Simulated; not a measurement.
# Si_Al (CuAl2 (I4/mcm) host)

Computed with PBE, PAW (plane waves to 420 eV). Details: 48-site cell; 4×4×4 shifted k-points; start: the Al site; no Hubbard U; energies good to tenths of an eV; the relaxation kept the symmetry of the starting site; flagged in the runs: a host that isn't quite at rest in this cell.

Neighbours after relaxation, in Å: of the Si atom: Cu 2.55, Cu 2.55, Cu 2.55, Cu 2.55, Al 2.60, Al 2.86, Al 2.86.

```json
[
 {"charge": "0", "moment (μB)": "not spin-polarised", "largest move off a lattice site (Å)": "0.13"}
]
```

Flagged in the runs: a host that isn't quite at rest in this cell.

All states together cost around 10 core-minutes (rough).
